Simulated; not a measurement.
## KI: biaxial strain −2.50 %, plane normal [001], relaxed out of plane

Take KI in the rock salt structure (space group Fm-3m, No. 225; a = 7.182 Å) as the base. Axes: x, y, z lie along the cube axes.

The change: biaxial strain −2.50 %, plane normal [001], relaxed out of plane (Cartesian); in-plane vectors clamped, the third vector and the atoms free.

Computed with Kohn–Sham DFT with the PBE functional, run with PAW and 420 eV plane waves, no SOC. Settings: 8×8×8 k-points, 0.05 eV Fermi–Dirac smearing.

The shortest interatomic distance falls by 9.0 pm to 350.1 pm and the energy grows by 5.4 meV/atom. The pressure (mean of the normal stresses, compression positive) goes from zero to 0.54 GPa and the band gap grows by 0.09 eV (3.86 eV → 3.95 eV). The gap character remains direct at Γ and the electron mass changes from 0.34 mₑ (at Γ) to 0.32 mₑ out of plane, 0.34 mₑ in plane (at Γ). The valence-band top at Γ (three highest levels, from the VBM) goes from 0.00, 0.00, 0.00 eV to 0.00, 0.00, -0.01 eV and the valley order (the lowest conduction-band minima on the path, energy above the VBM, named in the base's zone) changes from Γ 3.86 eV; X along ⟨100⟩ 5.02 eV to Γ 3.95 eV; X along [100] 4.94 eV; X along [001] 4.97 eV. The out-of-plane strain is +0.81 % and the ratio −ε⊥/ε∥ comes out as 0.33. The mean in-plane stress (compression positive) comes out as +0.8 GPa.

Final structure (turned so that z lies along the plane normal):

```
CELL_PARAMETERS angstrom
      4.95177     0.00000     0.00000
      0.00000     4.95177     0.00000
      2.47589    -2.47589     3.62046
ATOMIC_POSITIONS crystal
  K  0.00000 0.00000 0.00000
  I  0.50000 0.50000 0.00000
```

With I present, leaving out spin-orbit coupling can change the band edges. Masses are band curvatures over ±0.01 Å⁻¹ around the edge. Whether these cells are dynamically stable was not tested. Labels are those of the standard path for the cell's own space group.
